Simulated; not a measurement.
System: interstitial H in cubic BaSnO3 (charge state +1). The step: H moves alone to another site; the atom moves 1.38 Å along (0.23, 0.00, 0.24) of the unit cell; the moving atom starts with neighbours O at 0.99, O at 2.07, O at 2.11 Å and ends with O at 0.98, 2 O at 2.11 Å. A PBE band (plane-wave PAW, one k-point at (0.250, 0.250, 0.250), 60 host sites, 22 SCF runs with any check of the saddle's order, static, no finite-size correction) gives a forward barrier of 0.22 eV. The saddle point's order was not checked, and it lies on a symmetry element of the cell, where a band can be held. The charge state is imposed; whether it is stable for some Fermi level was not computed. Sites that were not tried may lie lower.

Single points at the band's start and saddle point can refine it. Rough cost of one point, in units of the band's mean SCF on the same machine:

| Level | Cost of one point |
|---|---|
| PBE, a 2×2×2 k-point mesh shifted by half a step | about 2 |
| r2SCAN at 500 eV, one k-point at (0.250, 0.250, 0.250) | under 2 |

Q: Which of these move the barrier by more than 0.1 eV, and how far does each move it?

A: Not one does. PBE, a 2×2×2 k-point mesh shifted by half a step: 0.00 eV; r2SCAN at 500 eV, one k-point at (0.250, 0.250, 0.250): -0.01 eV. Each functional is compared with PBE at the same k-points.

The program is a first-principles code.
